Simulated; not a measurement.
CaC6 (R-3m, No. 166) was calculated with LDA (PAW).

Run with plane-wave cutoff 520 eV, 16×16×16 k mesh, Fermi–Dirac smearing 0.05 eV, scalar-relativistic PAW data made under PBE.

Equation-of-state points:

```csv
V (Å³/atom),E − E_lowest (meV/atom),P (GPa)
9.567,7.03,5.94
9.766,1.67,2.76
9.965,0.00,0.00
10.165,1.50,-2.35
10.364,5.72,-4.37
```

Estimate the bulk modulus from the pressures at 9.766 and 10.165 Å³/atom, and compare it with a fit to all energies.

B = −V dP/dV. Between V = 9.766 and 10.165 Å³/atom, dP/dV = (-2.35 − (2.76))/(10.165 − 9.766) = -12.8 GPa per Å³/atom; at the midpoint 9.965 Å³/atom this gives B ≈ 128 GPa. The third-order Birch–Murnaghan fit gives V0 = 9.965 Å³/atom, B0 = 127 GPa, B′ = 6.7, which lies within 1 % of that estimate.

Shape and atoms are relaxed at each volume.

Note: the relaxation could not lower the start's symmetry, so the cell can be a saddle point above a distorted one.

Static lattice: no zero-point or thermal effects.

It cost around 23 core-minutes (rough) of CPU time.

The program is a first-principles code.
